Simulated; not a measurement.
Si on the 1x1 (111) surface of fcc Ag, one in a 2x2 cell, energies for each (29.8 Å²). Energies are per Si atom against bulk silicon (not a free atom), so positive values mean less stable than bulk silicon and the clean slab, without zero-point or thermal terms; each row is named by its start.

Level of theory: PBE (plane waves to 420 eV, PAW).

Task: Which site binds most strongly?
A) hollow Ag-Ag-Ag over Ag at depth 2.4 Å
B) top Ag
C) hollow Ag-Ag-Ag over Ag at depth 4.7 Å

Result: C, hollow Ag-Ag-Ag over Ag at depth 4.7 Å. Adsorption energies: hollow Ag-Ag-Ag over Ag at depth 4.7 Å 1.38 eV; hollow Ag-Ag-Ag over Ag at depth 2.4 Å 1.44 eV; top Ag 2.17 eV.
